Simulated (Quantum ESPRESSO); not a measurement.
Worked example: self-consistent single point of Zr2AlC (P6_3/mmc, 8 atoms in the cell) in Quantum ESPRESSO

Method: LDA (PZ), GBRV 1.5 ultrasoft (LDA) pseudopotentials (plane waves; Quantum ESPRESSO).

Input as run:

```fortran
&control
  calculation = 'scf',
  prefix = 'pwscf',
  outdir = './tmp',
  pseudo_dir = './',
  tprnfor = .true.,
  tstress = .true.,
/
&system
  ibrav = 0,
  nat = 8,
  ntyp = 3,
  ecutwfc = 40,
  ecutrho = 320,
  occupations = 'smearing',
  smearing = 'marzari-vanderbilt',
  degauss = 0.0073499,
/
&electrons
  conv_thr = 1.0e-11,
  mixing_beta = 0.4,
/
ATOMIC_SPECIES
Zr    91.2240  zr_lda_v1.uspp.F.UPF
Al    26.9815  al_lda_v1.uspp.F.UPF
C     12.0110  c_lda_v1.2.uspp.F.UPF
ATOMIC_POSITIONS crystal
Zr    0.3333333333    0.6666666667    0.0867600000
Zr    0.6666666667    0.3333333333    0.9132400000
Zr    0.6666666667    0.3333333333    0.5867600000
Zr    0.3333333333    0.6666666667    0.4132400000
Al    0.3333333333    0.6666666667    0.7500000000
Al    0.6666666667    0.3333333333    0.2500000000
C     0.0000000000    0.0000000000    0.0000000000
C     0.0000000000    0.0000000000    0.5000000000
K_POINTS automatic
7 7 2  0 0 0
CELL_PARAMETERS angstrom
   3.3194001586     0.0000000000     0.0000000000
  -1.6597000793     2.8746848627     0.0000000000
   0.0000000000     0.0000000000    14.5819600000
```

The program printed (abridged):

```
     Message from routine setup:
     using ibrav=0 with symmetry is DISCOURAGED, use correct ibrav instead
     G-vector sticks info
     --------------------
     sticks:   dense  smooth     PW     G-vecs:    dense   smooth      PW
     Sum         859     433    121                90667    32151    5209

     bravais-lattice index     =            0
     lattice parameter (alat)  =       6.2728  a.u.
     unit-cell volume          =     938.9930 (a.u.)^3
     number of atoms/cell      =            8
     number of atomic types    =            3
     number of electrons       =        62.00
     number of Kohn-Sham states=           37
     kinetic-energy cutoff     =      40.0000  Ry
     charge density cutoff     =     320.0000  Ry
     scf convergence threshold =      1.0E-11
     mixing beta               =       0.4000
     number of iterations used =            8  plain     mixing
     Exchange-correlation= SLA  PZ   NOGX NOGC
                           (   1   1   0   0   0   0   0)

     crystal axes: (cart. coord. in units of alat)
               a(1) = (   1.000000   0.000000   0.000000 )
               a(2) = (  -0.500000   0.866025   0.000000 )
               a(3) = (   0.000000   0.000000   4.392950 )

     reciprocal axes: (cart. coord. in units 2 pi/alat)
               b(1) = (  1.000000  0.577350 -0.000000 )
               b(2) = (  0.000000  1.154701  0.000000 )
               b(3) = (  0.000000 -0.000000  0.227637 )

     ./zr_lda_v1.uspp.F.UPF
     Pseudo is Ultrasoft + core correction, Zval = 12.0
     Using radial grid of  887 points,  6 beta functions with:
     Q(r) pseudized with  6 coefficients,  rinner =    1.200   1.200   1.200
                                                       1.200   1.200

     ./al_lda_v1.uspp.F.UPF
     Pseudo is Ultrasoft + core correction, Zval =  3.0
     Using radial grid of  893 points,  3 beta functions with:
     Q(r) pseudized with  8 coefficients,  rinner =    0.900   0.900   0.900
                                                       0.900   0.900

     ./c_lda_v1.2.uspp.F.UPF
     Pseudo is Ultrasoft + core correction, Zval =  4.0
     Using radial grid of  721 points,  4 beta functions with:
     Q(r) pseudized with  8 coefficients,  rinner =    1.100   1.100   1.100

     atomic species   valence    mass     pseudopotential
     Zr               12.00    91.22400     Zr( 1.00)
     Al                3.00    26.98150     Al( 1.00)
     C                 4.00    12.01100     C ( 1.00)

     24 Sym. Ops., with inversion, found (12 have fractional translation)

   Cartesian axes

     site n.     atom                  positions (alat units)
         1        Zr     tau(   1) = (  -0.0000000   0.5773503   0.3811324  )
         2        Zr     tau(   2) = (   0.5000000   0.2886751   4.0118180  )
         3        Zr     tau(   3) = (   0.5000000   0.2886751   2.5776075  )
         4        Zr     tau(   4) = (  -0.0000000   0.5773503   1.8153428  )
         5        Al     tau(   5) = (  -0.0000000   0.5773503   3.2947127  )
         6        Al     tau(   6) = (   0.5000000   0.2886751   1.0982376  )
         7        C      tau(   7) = (   0.0000000   0.0000000   0.0000000  )
         8        C      tau(   8) = (   0.0000000   0.0000000   2.1964752  )

     number of k points=    16  Marzari-Vanderbilt smearing, width (Ry)=  0.0073
                       cart. coord. in units 2pi/alat
        k(    1) = (   0.0000000   0.0000000   0.0000000), wk =   0.0204082
        k(    2) = (   0.0000000   0.0000000  -0.1138187), wk =   0.0204082
        k(    3) = (   0.0000000   0.1649572   0.0000000), wk =   0.1224490
   [... 13 lines left out ...]

     Dense  grid:    90667 G-vectors     FFT dimensions: (  36,  36, 160)

     Smooth grid:    32151 G-vectors     FFT dimensions: (  25,  25, 120)

     Initial potential from superposition of free atoms

     starting charge      61.9884, renormalised to      62.0000

     negative rho (up, down):  2.414E-01 0.000E+00

     Self-consistent Calculation

     iteration #  1     ecut=    40.00 Ry     beta= 0.40
     Davidson diagonalization with overlap
     ethr =  1.00E-02,  avg # of iterations =  2.0

     negative rho (up, down):  2.446E-01 0.000E+00

     total energy              =    -432.89731931 Ry
     estimated scf accuracy    <       2.64858662 Ry

     iteration #  2     ecut=    40.00 Ry     beta= 0.40
     Davidson diagonalization with overlap
     ethr =  4.27E-03,  avg # of iterations =  3.5

     negative rho (up, down):  2.457E-01 0.000E+00

     total energy              =    -433.32077233 Ry
     estimated scf accuracy    <       4.16214911 Ry

     iteration #  3     ecut=    40.00 Ry     beta= 0.40
     Davidson diagonalization with overlap
     ethr =  4.27E-03,  avg # of iterations =  2.2
     Minimization algorithm failed to find Fermi energy: reverting to bisection
     Possible cause: smearing is larger than the electronic band-gap.

     negative rho (up, down):  2.473E-01 0.000E+00

     total energy              =    -433.92427246 Ry
     estimated scf accuracy    <       0.04067909 Ry

   [... 12 blocks of this kind left out ...]

     iteration # 16     ecut=    40.00 Ry     beta= 0.40
     Davidson diagonalization with overlap
     ethr =  4.98E-13,  avg # of iterations =  2.0

     negative rho (up, down):  2.511E-01 0.000E+00

     total energy              =    -433.94205511 Ry
     estimated scf accuracy    <          1.6E-11 Ry

     iteration # 17     ecut=    40.00 Ry     beta= 0.40
     Davidson diagonalization with overlap
     ethr =  1.00E-13,  avg # of iterations =  2.7

     negative rho (up, down):  2.511E-01 0.000E+00

     End of self-consistent calculation

          k = 0.0000 0.0000 0.0000 (  4015 PWs)   bands (ev):

   -36.7211 -36.7210 -36.6334 -36.6333 -15.2314 -15.2248 -14.6298 -14.6221
   -14.5268 -14.5268 -14.5266 -14.5266 -14.4557 -14.4557 -14.4555 -14.4555
     1.2994   1.3848   4.5393   4.9824   6.5704   7.2441   9.0522   9.0522
     9.0593   9.0593   9.6936  10.5694  11.7675  12.3462  12.6500  12.6500
    12.6877  12.6877  14.0059  14.0060  14.1620

          k = 0.0000 0.0000-0.1138 (  4016 PWs)   bands (ev):

   -36.7210 -36.7210 -36.6334 -36.6334 -15.2281 -15.2281 -14.6259 -14.6259
   -14.5267 -14.5267 -14.5267 -14.5267 -14.4556 -14.4556 -14.4556 -14.4556
     1.3410   1.3410   4.7377   4.7377   6.9138   6.9138   9.0557   9.0557
     9.0557   9.0557  10.0921  10.0921  12.1157  12.1157  12.6686  12.6686
    12.6686  12.6686  14.0796  14.0796  14.0796

   [... 14 blocks of this kind left out ...]

     the Fermi energy is    11.4033 ev

!    total energy              =    -433.94205511 Ry
     estimated scf accuracy    <          1.3E-12 Ry
     smearing contrib. (-TS)   =       0.00001149 Ry
     internal energy E=F+TS    =    -433.94206660 Ry

     The total energy is F=E-TS. E is the sum of the following terms:
     one-electron contribution =    -180.72555182 Ry
     hartree contribution      =     114.77421591 Ry
     xc contribution           =     -86.40956777 Ry
     ewald contribution        =    -281.58116293 Ry

     convergence has been achieved in  17 iterations

     negative rho (up, down):  2.511E-01 0.000E+00

     Forces acting on atoms (cartesian axes, Ry/au):

     atom    1 type  1   force =     0.00000000    0.00000000   -0.01825825
     atom    2 type  1   force =     0.00000000    0.00000000    0.01825825
     atom    3 type  1   force =     0.00000000    0.00000000   -0.01825825
     atom    4 type  1   force =     0.00000000    0.00000000    0.01825825
     atom    5 type  2   force =     0.00000000    0.00000000    0.00000000
     atom    6 type  2   force =    -0.00000000   -0.00000000   -0.00000000
     atom    7 type  3   force =     0.00000000   -0.00000000   -0.00000000
     atom    8 type  3   force =     0.00000000    0.00000000   -0.00000000

     Total force =     0.036516     Total SCF correction =     0.000003

     negative rho (up, down):  2.511E-01 0.000E+00
          total   stress  (Ry/bohr**3)                   (kbar)     P=      -64.79
  -0.00044196  -0.00000000  -0.00000000          -65.02       -0.00       -0.00
  -0.00000000  -0.00044196   0.00000000           -0.00      -65.02        0.00
   0.00000000  -0.00000000  -0.00043734            0.00       -0.00      -64.34

   JOB DONE.
```

The run converged in 17 iterations.

The starting cell comes from a database of computed structures (which also holds hypothetical and non-ambient phases and stackings), without a prior relaxation at this level. With a pressure of about -6 GPa the cell is away from its equilibrium volume at this level.

Cost on one core of a shared machine: roughly 2 min.
